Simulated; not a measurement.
Substrate model: rutile SnO2(110), 1x3 cell, 3 trilayers, lowest trilayer fixed; cell 6.8 x 9.7 Å; about 9 Å thick over the host's atoms, 18 atoms held. Computed with PBE-D3(BJ) (plane waves to 420 eV, PAW). Sampling: 2x2x1 k points. The slab states were run without spin polarisation. No spin-orbit coupling. A thicker slab, a larger cell or a denser mesh can move such energies by a tenth of an eV or more. All energies are electronic energies at 0 K, without vibrations. Each state was relaxed from one prepared geometry.

One CH4 a cell is brought to rutile SnO2(110). Relaxed result near the molecule:

```
atom     x (Å)  y (Å)   z (Å)
------  ------  -----  ------
O(3)     2.127  1.607   9.285
O(4)     4.646  1.608   9.279
O(18)   -0.003  3.232  10.450
Sn(19)   3.386  3.231   9.083
O(21)    2.127  4.854   9.286
O(22)    4.645  4.854   9.283
C(a0)    3.383  3.178  12.087
H(a1)    4.318  3.257  11.508
H(a2)    2.444  3.254  11.512
H(a3)    3.386  4.003  12.808
H(a4)    3.387  2.211  12.601
```

**Question.** What is the adsorption energy against the free CH4 and the slab before, and how much of it is dispersion?

**Answer.** -0.36 eV (negative: bound); the D3 term gives -0.25 eV of it. Its closest contacts to the rest of the cell: H(a1)...Sn(19) 2.60 Å, H(a2)...Sn(19) 2.61 Å, H(a2)...O(18) 2.67 Å.
